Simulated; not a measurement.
The parent structure is Au in the fcc (Cu type) structure (space group Fm-3m, No. 225; a = 4.0834 Å).

One thing is altered: I takes the place of Au on all its sites, then cell and atoms are relaxed.

Levels (PAW): PBEsol (420 eV, spin-orbit coupling left out); r2SCAN (500 eV, no spin-orbit coupling).

The geometry is relaxed with PBEsol.

| Item | Value |
|---|---|
| PBEsol pressure | 0.0 GPa |

Task: What does r2SCAN give at this geometry for the pressure?

Result: The pressure goes from zero to 3.6 GPa.

Single points use the geometry relaxed with PBEsol. Their cutoffs differ, which shifts pressures a little. No phonon test of stability was made. As relaxed here, I is a hypothetical phase, not in the database extracts checked. All final runs are without spin polarisation.
